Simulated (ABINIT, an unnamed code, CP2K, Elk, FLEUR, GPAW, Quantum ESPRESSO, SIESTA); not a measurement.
**Code comparison for SrTe (Fm-3m, 2 atoms in the cell)**

Self-consistent single point, at a second geometry (lattice scaled by 0.98). First geometry:

```yaml
crystal:
  lattice:
    - [0.00000, 3.39443, 3.39443]
    - [3.39443, 0.00000, 3.39443]
    - [3.39443, 3.39443, 0.00000]
  atoms:
    - { symbol: Sr, position: [0.00000, 0.00000, 0.00000] }
    - { symbol: Te, position: [0.50000, 0.50000, 0.50000] }
```

Shared settings, as the unnamed code writes them: kpoints.mp_grid.grid = 9 9 9; scf.occupations.method = fixed. Potentials and cutoffs stand in the table.

| code | model | ΔF from the first geometry (meV/atom) | pressure (GPa) | gap on the mesh (eV) | cutoff |
|---|---|---|---|---|---|
| CP2K | PBE, GPW, DZVP-MOLOPT-SR-GTH basis, GTH-PBE potentials (GTH_POTENTIALS) | 1.7 | 1.18 | 2.106 | grid 500 Ry |
| ABINIT | PBE, PAW (JTH v2.0 PBE PAW) | -0.5 | 1.00 | 1.720 | 20 Ha |
| Quantum ESPRESSO | PBE, PSlibrary ultrasoft (PBE) pseudopotentials | 0.7 | 1.07 | 1.719 | 45 Ry |
| SIESTA | GGA PBE, numerical atomic orbitals TZP, PseudoDojo PBE standard norm-conserving potentials (rewritten from UPF to PSML) | 45.1 | 4.68 | 2.723 | grid 350 Ry |
| FLEUR | PBE, all-electron FLAPW (FLEUR), scalar-relativistic valence | 0.1 | – | 1.743 | Kmax 3.8 1/bohr |
| Elk | PBE, all-electron FP-LAPW, Elk's shipped species files, APW+lo basis with extra local orbitals | 0.9 | – | 1.740 | rgkmax 8 |
| GPAW | PBE, GPAW PAW datasets PBE (gpaw-data 1.0.1) | 1.3 | 1.12 | 1.761 | 600 eV |
| unnamed code | PBE, default PAW files | -0.3 | 1.00 | 1.743 | default |

A dash marks a value that a program does not give, or that is left out as unsure.

Gaps are read on the mesh.

On the unnamed code's run: spin-orbit coupling is off.

The spread over the programs that give each value: ΔF from the first geometry within 45.6 meV/atom; pressure within 3.68 GPa; gap on the mesh within 1.004 eV.

CP2K and SIESTA use small atom-centred bases, whose incompleteness enters pressures, forces and empty levels differently from a plane-wave cutoff. FLEUR and Elk treat all electrons, but the usual bases taken here (sphere radii, linearisation, local orbitals, empty states) were not tested for convergence, so the values are no reference for the others. The unnamed code's pressure is given at a fixed set of plane waves, as the other plane-wave codes print theirs. In the pressure, SIESTA (by 3.64) lies more than 1 GPa from the median of the plane-wave programs. In the gap, CP2K (by 0.375) and SIESTA (by 0.992) lie more than 0.12 eV from the median of the plane-wave programs.

The starting cell comes from a database of computed structures (which also holds hypothetical and non-ambient phases and stackings), without a prior relaxation at this level. Its lattice was rescaled by a random factor within 2.5 % of one. For this run, on top of that: lattice scaled by 0.98.

Keys are those of the unnamed code.
